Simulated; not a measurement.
Start from AlRu in the CsCl type structure (space group Pm-3m, No. 221; relaxed with 0.1 eV smearing).

```xyz
2
Lattice="2.9545 0.0000 0.0000 0.0000 2.9545 0.0000 0.0000 0.0000 2.9545" Properties=species:S:1:pos:R:3 pbc="T T T"
Al     1.4773     1.4773     1.4773
Ru     0.0000     0.0000     0.0000
```

Cartesian axes are those of the cell as printed.

Method: DFT with LDA, PAW potentials and a 420 eV plane-wave cutoff, without spin-orbit coupling.

Strains are applied to the cell and any free atomic positions relax.

One change was made to it. Results:

The shortest interatomic distance rises by 0.021 Å to 2.580 Å; the energy rises by 8.4 meV/atom.

**Question.** What was done to the base?
A) uniaxial strain ε_zz = +1.50 %
B) uniaxial strain ε_zz = −2.00 %
C) uniaxial strain ε_zz = −2.50 %
D) uniaxial strain ε_zz = +2.50 %

**Answer.** D, uniaxial strain ε_zz = +2.50 %. For comparison, the shortest interatomic distance in the other runs: uniaxial strain ε_zz = −2.50 % gives 2.538 Å; uniaxial strain ε_zz = −2.00 % gives 2.542 Å; uniaxial strain ε_zz = +1.50 % gives 2.572 Å.

No phonon test of stability was made. All final runs are without spin polarisation.
